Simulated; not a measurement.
We consider 1T (CdI2-type) MgCl2, described by PBE-D3(BJ) (PAW).

Run with plane-wave cutoff 500 eV, 12×12×8 k mesh (along the axes of the cell as run), Fermi–Dirac smearing 0.05 eV, scalar-relativistic PAW data made under PBE.

Cell (relaxed at this level):

```
MgCl2
1.0
    3.62264     0.00000     0.00000
   -1.81132     3.13730     0.00000
    0.00000     0.00000     5.86028
Mg Cl
1 2
Direct
  0.00000   0.00000   0.00000
  0.33333   0.66667   0.23495
  0.66667   0.33333   0.76505
```

Task: Give the computed band gap.

Result: 
* **band gap**: 5.55 eV (on the SCF k mesh)

The computed numbers hold no vibrational or temperature effects.

The result took about 70 core-seconds (a rough figure).
